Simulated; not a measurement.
SrTiO3, response to strain

Take SrTiO₃ in the cubic perovskite structure (space group Pm-3m, No. 221) as the base.

```
SrTiO3
1.0
    3.93647     0.00000     0.00000
    0.00000     3.93647     0.00000
    0.00000     0.00000     3.93647
Sr Ti O
1 1 3
Direct
  0.00000   0.00000   0.00000
  0.50000   0.50000   0.50000
  0.00000   0.50000   0.50000
  0.50000   0.50000   0.00000
  0.50000   0.00000   0.50000
```

Cartesian axes are those of the cell as printed.

Strains are applied to the cell and any free atomic positions relax; under biaxial strain the out-of-plane vector relaxes too; under stress the whole cell relaxes.

All numbers come from PBE, spin-orbit coupling left out.

Notes on the quantities. energy relative to the base: free energy F.

| variant | band gap | energy relative to the base | smallest direct gap | volume per atom |
|---|---|---|---|---|
| base | 1.84 eV | 0 meV/atom | 2.20 eV | 12.20 Å³ |
| biaxial strain +0.75 %, plane normal [001], relaxed out of plane | 1.80 eV | +1.5 meV/atom | 2.17 eV | 12.33 Å³ |
| biaxial strain +2.56 %, plane normal [001], relaxed out of plane | 1.72 eV | +16 meV/atom | 2.09 eV | 12.64 Å³ |
| isotropic strain −5.78 % | 2.16 eV | +0.239 eV/atom | 2.36 eV | 10.20 Å³ |
| uniaxial strain ε_yy = +3.01 % | 1.73 eV | +9.7 meV/atom | 2.14 eV | 12.57 Å³ |
| uniaxial strain ε_zz = +1.08 % | 1.80 eV | +1.3 meV/atom | 2.18 eV | 12.33 Å³ |
| uniaxial stress, 8 GPa compression along x | 1.82 eV | +7.7 meV/atom | 2.16 eV | 12.04 Å³ |

Beyond what the load breaks, stability against distortions was not tested. All final runs are without spin polarisation. Many cubic perovskites are stable only at high temperature; tilts and polar distortions were not tested.
